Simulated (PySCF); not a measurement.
PySCF 2.14.0, CAM-B3LYP/def2-svp: Sb(Me)(OH)2 ([CH3][Sb]([OH])[OH]), 9 atoms. The geometry is a generated start, not checked to be a minimum at this level.

task: energy
method: cam-b3lyp
basis: def2-svp
mol.max_memory: 7000 MB
mf.init_guess: minao (default)
mf.DIIS: CDIIS (default)
mf.diis_space: 8 (default)
mf.conv_tol: 1e-09 (default)
mf.grids.level: 3 (default)
effective core potentials: those of the basis set, past Kr
basis functions (reference run): 93
grid points (reference run): 113280

```xyz
9

Sb    -0.4305    -0.4525     1.0877
C      0.9403     0.9186     0.1036
H      1.9667     0.6874     0.3614
H      0.7071     1.9295     0.4154
H      0.7989     0.8212    -0.9671
O     -0.2979    -1.7785    -0.3844
H      0.3374    -2.4693    -0.2140
O     -2.0137     0.3011     0.2589
H     -2.0083     0.0426    -0.6615
```
Charge 0, spin multiplicity 1.

The reference run uses exact four-centre integrals. Each setting ran once; only counts and results are compared.

Settings tried, all else as in the reference:
- density fitting of J alone, exact K
- COSX exchange (sgx_fit, pjs) with fitted J, mf.with_df.grids_level_i = 1, mf.with_df.grids_level_f = 4
- density fitting, auxbasis = def2-universal-jfit
- COSX exchange (sgx_fit, pjs) with fitted J, mf.with_df.grids_level_i = 1, mf.with_df.grids_level_f = 3
- COSX exchange (sgx_fit, pjs) with fitted J, mf.with_df.grids_level_i = 1, mf.with_df.grids_level_f = 2 (default)
- COSX exchange (sgx_fit, pjs) with fitted J, mf.with_df.grids_level_i = 1, mf.with_df.grids_level_f = 1
- density fitting, auxbasis = autoaux
- density fitting

**Question.** Which of these stay within 0.10 meV/atom in energy of the reference run?

**Answer.** Within it: density fitting, auxbasis = autoaux. At the edge (between 0.75 and 1.33 times the tolerance): density fitting. Outside: COSX exchange (sgx_fit, pjs) with fitted J, mf.with_df.grids_level_i = 1, mf.with_df.grids_level_f = 1; COSX exchange (sgx_fit, pjs) with fitted J, mf.with_df.grids_level_i = 1, mf.with_df.grids_level_f = 4; COSX exchange (sgx_fit, pjs) with fitted J, mf.with_df.grids_level_i = 1, mf.with_df.grids_level_f = 2 (default); density fitting of J alone, exact K; COSX exchange (sgx_fit, pjs) with fitted J, mf.with_df.grids_level_i = 1, mf.with_df.grids_level_f = 3; density fitting, auxbasis = def2-universal-jfit.

```tsv
setting	energy against the reference
density fitting, auxbasis = autoaux	−0.014 meV/atom
density fitting	−0.096 meV/atom
COSX exchange (sgx_fit, pjs) with fitted J, mf.with_df.grids_level_i = 1, mf.with_df.grids_level_f = 1	−0.23 meV/atom
COSX exchange (sgx_fit, pjs) with fitted J, mf.with_df.grids_level_i = 1, mf.with_df.grids_level_f = 4	−0.23 meV/atom
COSX exchange (sgx_fit, pjs) with fitted J, mf.with_df.grids_level_i = 1, mf.with_df.grids_level_f = 2 (default)	−0.23 meV/atom
density fitting of J alone, exact K	−0.23 meV/atom
COSX exchange (sgx_fit, pjs) with fitted J, mf.with_df.grids_level_i = 1, mf.with_df.grids_level_f = 3	−0.23 meV/atom
density fitting, auxbasis = def2-universal-jfit	+2100 meV/atom
```

Total energies are compared; such shifts often cancel in part in energy differences. sgx_fit (COSX, pjs=True) fits J as well, and at every grid level tried its difference equals that of fitted J with exact K to the digits shown. The shift is thus the Coulomb fit's, and these rows show no effect of the exchange grid. Seminumerical exchange normally changes with its grid, so these runs probably used exact exchange despite the setting, and they can't be read as a test of COSX's own accuracy. def2-universal-jfit is made for Coulomb alone and misses functions that exchange needs. Also tried and not ranked: density fitting, auxbasis = def2-universal-jkfit (same energy as a listed run). The tolerance is a choice made for this comparison.
